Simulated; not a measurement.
Start of a relaxation of zinc blende ZnSe, (001) cell, strained to InP (held in plane at the lattice of InP):

```yaml
crystal:
  lattice:
    - [4.21475, 0.00000, 0.00000]
    - [0.00000, 4.21475, 0.00000]
    - [0.00000, 0.00000, 5.58202]
  atoms:
    - { symbol: Zn, position: [0.00000, 0.00000, 0.00000] }
    - { symbol: Se, position: [0.50000, 0.00000, 0.25000] }
    - { symbol: Zn, position: [0.50000, 0.50000, 0.50000] }
    - { symbol: Se, position: [0.00000, 0.50000, 0.75000] }
```

Method: PBE (plane waves to 420 eV, PAW). Spin–orbit coupling is left out. Its k-point mesh 7×7×6, Fermi–Dirac width 0.01 eV.

Held fixed: cell quantities a, b, angles; free forces relaxed under 0.01 eV/Å.

What does it relax into, and how much energy is released?

The energy falls by 0.008 eV, and the end has space group I-4m2, which the start had and the run cannot lower.

```yaml
crystal:
  lattice:
    - [4.21475, 0.00000, 0.00000]
    - [0.00000, 4.21475, 0.00000]
    - [0.00000, 0.00000, 5.46650]
  atoms:
    - { symbol: Zn, position: [0.00000, 0.00000, 0.00000] }
    - { symbol: Se, position: [0.50000, 0.00000, 0.25000] }
    - { symbol: Zn, position: [0.50000, 0.50000, 0.50000] }
    - { symbol: Se, position: [0.00000, 0.50000, 0.75000] }
```
